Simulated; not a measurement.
The structure below was relaxed with r2SCAN, without spin-orbit coupling, earlier PAW set.

Space group I4/mmm (No. 139); a = b = 4.7186 Å, c = 3.8851 Å, α = β = γ = 90.00°

```tsv
atom	site	symmetry	x	y	z
Sr	2a	4/mmm	0.0000	0.0000	0.0000
O	4d	-4m2	0.0000	0.5000	0.2500
```

Q: Write out a cell with all atoms.

A: 
```
SrO2
1.0
    4.71856     0.00000     0.00000
    0.00000     4.71856     0.00000
    0.00000     0.00000     3.88511
Sr O
2 4
Cartesian
  0.00000   0.00000   0.00000
  2.35928   2.35928   1.94256
  0.00000   2.35928   0.97128
  2.35928   0.00000   0.97128
  2.35928   0.00000   2.91383
  0.00000   2.35928   2.91383
```
This is the conventional cell.

Stability against distortions was not tested. All final runs are without spin polarisation. The cell was made from ZrO2 by this change: Zr → Sr; the result is a model cell.
